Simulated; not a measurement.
# Be₃N₂ (space group R3m, No. 160; a cell from a computed database, its experimental status unchecked)

Be3N2 is taken in the trigonal space group R3m, hexagonal axes (No. 160), Pearson symbol hR5. Lattice parameters: a = 2.835 Å, b = 2.835 Å, c = 14.557 Å, α = 90.00°, β = 90.00°, γ = 120.00°. Be1 on 3a sees 3 N at 1.646 Å and 1 N at 2.190 Å (nearly trigonal planar, with the fourth N much farther off). Be2 on 3a is coordinated by 1 N at 1.652 Å and 3 N at 1.838 Å (tetrahedral). Be3 on 3a sees 1 N at 1.678 Å and 3 N at 1.775 Å (tetrahedral). N1 on 3a is coordinated by 5 Be at 1.646–1.678 Å (trigonal bipyramidal). N2 on 3a has 6 Be at 1.775–1.838 Å and 1 Be at 2.190 Å. (Neighbours: up to the widest gap in distance over summed covalent radii, below 1.35, at either atom; cation-cation and far metal-metal contacts left out.)
(The calculation used a cell of 5 atoms; values per cell refer to that cell.)

Calculations: PBEsol, no spin-orbit coupling. Γ-centred 13×13×13 mesh, Fermi–Dirac width 0.05 eV.

| Item | Result |
|---|---|
| Volume per atom | 6.76 Å³ |
| Density | 2.71 g/cm³ |
| Band gap | 2.66 eV, indirect, Γ → F |
| Lowest conduction-band minima above the VBM | F (1/2, 0, 1/2) 2.66 eV |
| Total energy | -206.702 eV/atom (σ→0; compares only within this code and set-up) |

No phonon test of stability was made.
